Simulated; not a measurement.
Start of a relaxation of (Si,Ti)3N4 alloy cell Ti3N8Si3 (spinel nitride start), prepared with a machine-learned potential:

```yaml
crystal:
  lattice:
    - [0.00714, -8.16941, -0.00893]
    - [-8.15892, 0.00714, 0.00221]
    - [0.00221, -0.00893, -8.17278]
  atoms:
    - { symbol: Ti, position: [0.37353, 0.88047, 0.37393] }
    - { symbol: Si, position: [0.87013, 0.37398, 0.38566] }
    - { symbol: Ti, position: [0.37288, 0.37151, 0.87787] }
    - { symbol: Ti, position: [0.87292, 0.87830, 0.87317] }
    - { symbol: Ti, position: [0.12708, 0.87829, 0.12717] }
    - { symbol: Ti, position: [0.62757, 0.36624, 0.11590] }
    - { symbol: Ti, position: [0.12581, 0.37247, 0.62796] }
    - { symbol: Si, position: [0.62630, 0.88129, 0.62346] }
    - { symbol: Si, position: [0.12172, 0.62413, 0.38156] }
    - { symbol: Si, position: [0.62840, 0.12646, 0.38698] }
    - { symbol: Ti, position: [0.12146, 0.12181, 0.86908] }
    - { symbol: Si, position: [0.62122, 0.62376, 0.86567] }
    - { symbol: Si, position: [0.38358, 0.62605, 0.12829] }
    - { symbol: Ti, position: [0.87256, 0.12493, 0.12054] }
    - { symbol: Si, position: [0.38822, 0.12673, 0.62621] }
    - { symbol: Si, position: [0.86733, 0.62453, 0.62035] }
    - { symbol: Ti, position: [0.99299, 0.51269, 0.00729] }
    - { symbol: Si, position: [0.50247, 0.98902, 0.99199] }
    - { symbol: Si, position: [0.99257, 0.99545, 0.49967] }
    - { symbol: Si, position: [0.50453, 0.49764, 0.49800] }
    - { symbol: Si, position: [0.74576, 0.25697, 0.73938] }
    - { symbol: Ti, position: [0.25956, 0.74882, 0.74082] }
    - { symbol: Ti, position: [0.74253, 0.74529, 0.25939] }
    - { symbol: Ti, position: [0.25472, 0.25902, 0.26443] }
    - { symbol: N, position: [0.62876, 0.38618, 0.86782] }
    - { symbol: N, position: [0.11884, 0.87202, 0.87908] }
    - { symbol: N, position: [0.62275, 0.89753, 0.39575] }
    - { symbol: N, position: [0.10265, 0.39285, 0.38323] }
    - { symbol: N, position: [0.14927, 0.62901, 0.15146] }
    - { symbol: N, position: [0.61877, 0.11554, 0.13074] }
    - { symbol: N, position: [0.13460, 0.11745, 0.61706] }
    - { symbol: N, position: [0.62874, 0.63645, 0.62778] }
    - { symbol: N, position: [0.86844, 0.13295, 0.86720] }
    - { symbol: N, position: [0.39304, 0.61771, 0.88826] }
    - { symbol: N, position: [0.88522, 0.60715, 0.39264] }
    - { symbol: N, position: [0.39908, 0.12506, 0.39719] }
    - { symbol: N, position: [0.86967, 0.37276, 0.15238] }
    - { symbol: N, position: [0.38385, 0.86042, 0.12155] }
    - { symbol: N, position: [0.86056, 0.86486, 0.61852] }
    - { symbol: N, position: [0.37860, 0.36434, 0.61942] }
    - { symbol: N, position: [0.86936, 0.38579, 0.61458] }
    - { symbol: N, position: [0.39802, 0.89639, 0.61870] }
    - { symbol: N, position: [0.87927, 0.87268, 0.11983] }
    - { symbol: N, position: [0.38233, 0.39476, 0.12269] }
    - { symbol: N, position: [0.85095, 0.63023, 0.84894] }
    - { symbol: N, position: [0.37965, 0.11850, 0.86157] }
    - { symbol: N, position: [0.86437, 0.13501, 0.37929] }
    - { symbol: N, position: [0.37300, 0.62161, 0.37105] }
    - { symbol: N, position: [0.62021, 0.11933, 0.61932] }
    - { symbol: N, position: [0.10556, 0.62195, 0.60907] }
    - { symbol: N, position: [0.61151, 0.61969, 0.10402] }
    - { symbol: N, position: [0.12443, 0.12315, 0.12358] }
    - { symbol: N, position: [0.12670, 0.37507, 0.87381] }
    - { symbol: N, position: [0.62104, 0.86244, 0.85835] }
    - { symbol: N, position: [0.11900, 0.86168, 0.38253] }
    - { symbol: N, position: [0.63594, 0.36360, 0.37779] }
```

Calculation: PBE (plane waves to 420 eV, PAW). Spin–orbit coupling is left out; the runs are not spin-polarised. Its k-point mesh 3×3×3, Fermi–Dirac width 0.01 eV.

Held fixed: nothing of the cell; free forces relaxed under 0.03 eV/Å.

Q: What does it relax into, and how much energy is released?

A: The energy falls by 0.564 eV, and the end has space group P1.

```yaml
crystal:
  lattice:
    - [0.01316, -8.16484, -0.05940]
    - [-8.13885, 0.01319, -0.00307]
    - [-0.00313, -0.05937, -8.21982]
  atoms:
    - { symbol: Ti, position: [0.37572, 0.87262, 0.36841] }
    - { symbol: Si, position: [0.87119, 0.37448, 0.38467] }
    - { symbol: Ti, position: [0.37715, 0.37182, 0.86415] }
    - { symbol: Ti, position: [0.86953, 0.87106, 0.86478] }
    - { symbol: Ti, position: [0.11923, 0.87663, 0.12446] }
    - { symbol: Ti, position: [0.61740, 0.37102, 0.12368] }
    - { symbol: Ti, position: [0.12504, 0.37187, 0.61748] }
    - { symbol: Si, position: [0.62559, 0.87614, 0.62556] }
    - { symbol: Si, position: [0.11789, 0.62572, 0.37830] }
    - { symbol: Si, position: [0.63126, 0.13072, 0.40670] }
    - { symbol: Ti, position: [0.11634, 0.12623, 0.87668] }
    - { symbol: Si, position: [0.62265, 0.62347, 0.86944] }
    - { symbol: Si, position: [0.38057, 0.62608, 0.12327] }
    - { symbol: Ti, position: [0.85771, 0.12321, 0.12825] }
    - { symbol: Si, position: [0.38120, 0.11638, 0.62736] }
    - { symbol: Si, position: [0.86958, 0.62120, 0.62034] }
    - { symbol: Ti, position: [0.99678, 0.50484, 0.00683] }
    - { symbol: Si, position: [0.49868, 0.99278, 0.98716] }
    - { symbol: Si, position: [0.99677, 0.99801, 0.50148] }
    - { symbol: Si, position: [0.50760, 0.50006, 0.49960] }
    - { symbol: Si, position: [0.74729, 0.25612, 0.74594] }
    - { symbol: Ti, position: [0.25496, 0.74575, 0.74400] }
    - { symbol: Ti, position: [0.74102, 0.74708, 0.25785] }
    - { symbol: Ti, position: [0.25481, 0.24951, 0.25902] }
    - { symbol: N, position: [0.62909, 0.38771, 0.87223] }
    - { symbol: N, position: [0.11741, 0.87591, 0.88065] }
    - { symbol: N, position: [0.62750, 0.89991, 0.39718] }
    - { symbol: N, position: [0.10821, 0.39035, 0.37776] }
    - { symbol: N, position: [0.14975, 0.62927, 0.14929] }
    - { symbol: N, position: [0.62178, 0.12264, 0.11170] }
    - { symbol: N, position: [0.13821, 0.12121, 0.61789] }
    - { symbol: N, position: [0.63133, 0.63737, 0.62839] }
    - { symbol: N, position: [0.87393, 0.12878, 0.86772] }
    - { symbol: N, position: [0.39179, 0.62064, 0.89172] }
    - { symbol: N, position: [0.88517, 0.60690, 0.38975] }
    - { symbol: N, position: [0.40358, 0.12541, 0.40037] }
    - { symbol: N, position: [0.86837, 0.36924, 0.15119] }
    - { symbol: N, position: [0.38277, 0.86786, 0.12548] }
    - { symbol: N, position: [0.86359, 0.86626, 0.61973] }
    - { symbol: N, position: [0.37863, 0.37282, 0.62367] }
    - { symbol: N, position: [0.87017, 0.38418, 0.61660] }
    - { symbol: N, position: [0.39650, 0.88978, 0.62305] }
    - { symbol: N, position: [0.87715, 0.87364, 0.11906] }
    - { symbol: N, position: [0.37979, 0.39159, 0.12359] }
    - { symbol: N, position: [0.85493, 0.62714, 0.85132] }
    - { symbol: N, position: [0.37719, 0.12294, 0.85980] }
    - { symbol: N, position: [0.86500, 0.13762, 0.38431] }
    - { symbol: N, position: [0.38014, 0.62514, 0.37114] }
    - { symbol: N, position: [0.62056, 0.11922, 0.62792] }
    - { symbol: N, position: [0.10425, 0.62190, 0.60501] }
    - { symbol: N, position: [0.61063, 0.62188, 0.10340] }
    - { symbol: N, position: [0.12043, 0.11794, 0.11742] }
    - { symbol: N, position: [0.13083, 0.37563, 0.86636] }
    - { symbol: N, position: [0.62222, 0.86381, 0.85938] }
    - { symbol: N, position: [0.12391, 0.86730, 0.37911] }
    - { symbol: N, position: [0.63925, 0.36520, 0.38241] }
```
